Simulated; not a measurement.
**Short convergence ladders for a (001) slab of TaAs2 (cut from a parent of space group no. 12; 6 atoms in the cell)**

```yaml
crystal:
  lattice:
    - [5.01106, 0.00000, 0.00000]
    - [-1.17870, 3.22858, 0.00000]
    - [0.00000, 0.00000, 19.36269]
  atoms:
    - { symbol: As, position: [0.60200, 0.30100, 0.50978] }
    - { symbol: As, position: [0.08906, 0.04453, 0.49022] }
    - { symbol: As, position: [0.20823, 0.60412, 0.63848] }
    - { symbol: As, position: [0.48283, 0.74141, 0.36152] }
    - { symbol: Ta, position: [0.77920, 0.88960, 0.60677] }
    - { symbol: Ta, position: [0.91186, 0.45593, 0.39323] }
```

Base method: PBEsol, default PAW files made with PBE (plane waves).

Base settings: basis.ecutwfc = 420 eV; kpoints.mp_grid.grid = 6 6 1; hamiltonian.xc = pbesol; hamiltonian.pseudopotentials = {kind: paw} (the program's default PAW files); scf.occupations.method = fermi_dirac; scf.occupations.width = 0.1 eV.

The count of work is k-points × plane waves × bands × iterations; it is no time. Core times come from one kind of shared machine, to one figure; runs under 30 s give none.

**The vacuum**

The mesh stays at the base's, so the ladder's end is converged at best in this setting alone.

Only quantities that move along the ladder and can be compared are tabulated.

```csv
vacuum between outermost atoms (Å),free energy less the last step's (meV/atom),largest difference of a force vector from the last step's (eV/Å),count of work / last
3.0,-161.92,0.892,0.21
4.0,-37.41,0.236,0.23
5.0,-8.15,0.073,0.26
6.0,-1.99,0.022,0.28
7.0,-0.56,0.006,0.31
8.0,-0.15,0.002,0.33
10.0,-0.01,0.000,0.38
12.0,0.00,0.000,0.43
14.0,0.00,0.000,0.48
17.0,0.01,0.000,0.55
20.0,0.01,0.000,0.63
25.0,0.01,0.000,0.75
30.0,0.00,0.000,1.0
```

Smallest vacuum between outermost atoms (Å) that holds the forces within 0.02 eV/Å of the last step, with all finer ones: 7.0, at 0.31 of the last step's count of work; the step before is off by 0.022 eV/Å.

Smallest vacuum between outermost atoms (Å) that holds the free energy within 1 meV/atom of the last step, with all finer ones: 7.0, at 0.31 of the last step's count of work; the step before is off by 2.0 meV/atom.

**The k-point mesh**

Only quantities that move along the ladder and can be compared are tabulated.

```tsv
kpoints.mp_grid.grid	free energy less the last step's (meV/atom)	largest difference of a force vector from the last step's (eV/Å)	count of work / last	core time / last (rough)
2 2 1	125.65	0.410	0.019	–
3 3 1	-43.24	0.218	0.025	–
4 4 1	11.41	0.198	0.038	–
5 5 1	1.00	0.077	0.049	–
6 6 1	3.98	0.037	0.071	–
8 8 1	0.43	0.034	0.11	–
9 9 1	0.06	0.017	0.14	–
10 10 1	-0.01	0.005	0.17	–
12 12 1	-0.17	0.005	0.23	0.2
14 14 1	0.14	0.002	0.31	0.3
16 16 1	-0.04	0.001	0.40	0.4
19 19 1	0.01	0.001	0.55	0.5
22 22 1	0.01	0.001	0.73	0.7
26 26 1	0.00	0.000	1.0	1
```

Coarsest kpoints.mp_grid.grid that holds the free energy within 0.5 meV/atom of the last step, with all finer ones: 8 8 1, at 0.11 of the last step's count of work; the step before is off by 4.0 meV/atom.

Coarsest kpoints.mp_grid.grid that holds the forces within 0.01 eV/Å of the last step, with all finer ones: 10 10 1, at 0.17 of the last step's count of work; the step before is off by 0.017 eV/Å.

**The plane-wave cutoff**

The mesh stays at the base's, so the ladder's end is converged at best in this setting alone.

Only quantities that move along the ladder and can be compared are tabulated.

```tsv
basis.ecutwfc	free energy less the last step's (meV/atom)	largest difference of a force vector from the last step's (eV/Å)	count of work / last
210 eV	2456.67	0.299	0.14
250 eV	499.04	0.028	0.16
295 eV	59.81	0.041	0.18
355 eV	4.01	0.002	0.24
420 eV	0.93	0.001	0.31
505 eV	0.36	0.000	0.47
630 eV	0.06	0.000	0.65
840 eV	0.00	0.000	1.0
```

Coarsest basis.ecutwfc that holds the free energy within 2 meV/atom of the last step, with all finer ones: 420 eV, at 0.31 of the last step's count of work; the step before is off by 4.0 meV/atom.

Coarsest basis.ecutwfc that holds the forces within 0.005 eV/Å of the last step, with all finer ones: 355 eV, at 0.24 of the last step's count of work; the step before is off by 0.041 eV/Å.

On the base run: the starting cell comes from a database of computed structures (which also holds hypothetical and non-ambient phases and stackings), without a prior relaxation at this level. The slab is cut from that crystal, and its faces are unrelaxed. Its lattice was rescaled by up to half a per cent. Spin polarisation is off. In the base run, forces exceed 1 eV/Å.

Left out of this page: 1 run of the series outside the window shown, repeating another row's setting, or not comparable.

Keys are those of the program.
